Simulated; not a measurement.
Candidates (primitive cells; geometry: cell and atoms relaxed with PBEsol):
A. CsPbCl$_{3}$ (Pm-3m), a = b = c = 5.6182 Å, α = β = γ = 90.00°
B. SrTiO$_{3}$ (Pm-3m), a = b = c = 3.8911 Å, α = β = γ = 90.00°
C. CsSnI3 (Pm-3m), a = 6.1348 Å, b = 6.1348 Å, c = 6.1348 Å, α = 90.00°, β = 90.00°, γ = 90.00°

### Question
Order them by band gap (highest first) at the level the program with PBEsol with spin-orbit coupling, rigid bands.

### Answer
B (1.84 eV), A (0.62 eV), C (0.22 eV)

CsPbCl3 (Pm-3m), CsSnI3 (Pm-3m): a high-temperature phase held by its symmetry.
